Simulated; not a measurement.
BaHfO3: pressure series

Take BaHfO₃ in the cubic perovskite structure (space group Pm-3m, No. 221; a = 4.2062 Å) as the base.

Cell and atoms are relaxed at each pressure.

The values are results of PBE (plane waves to 420 eV, PAW, no spin-orbit coupling), not measurements.

```
pressure (GPa)  band gap (eV)
--------------  -------------
-2                       3.59
-1                       3.61
0                        3.62
0.3                      3.63
0.7                         ?
1.5                      3.64
5                        3.68
7.5                      3.71
10                       3.74
```

Problem. Fit E_g = E₀ + αP + βP² to the rows shown and predict the withheld row.

Solution. Least squares on the printed values gives E₀ = 3.62 eV, α = 13.0 meV/GPa, β = -0.12 meV/GPa² (largest residual 0.01 eV); this predicts 3.63 eV, and the run gives 3.63 eV, in agreement.

With Hf present, leaving out spin-orbit coupling can change the band edges. Load acts through the strain it causes; cell and atoms are relaxed under it. Stability against distortions was not tested. Competing high-pressure phases were not computed.

The program is a first-principles code.
